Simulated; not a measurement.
Cs: isotropic strain −2.00 %

Consider Cs in the bcc (W type) structure (space group Im-3m, No. 229; a = 6.007 Å; relaxed with 0.1 eV smearing).

Modification: an isotropic linear strain of −2.00 %, atoms relaxed at fixed cell.

The values are results of an electronic-structure code, PBEsol, PAW, cutoff 420 eV, no SOC, not measurements. k-mesh 16×16×16 (Γ-centred); smearing 0.1 eV (Fermi–Dirac).

The volume per atom shrinks by 6.374 Å³ (108.39 Å³ → 102.01 Å³) and the space group stays Im-3m (No. 229). The energy grows by 2.7 meV/atom and the pressure rises from 0.00 GPa to 0.14 GPa. The band gap stays zero.

Stability against distortions was not tested. All final runs are without spin polarisation.
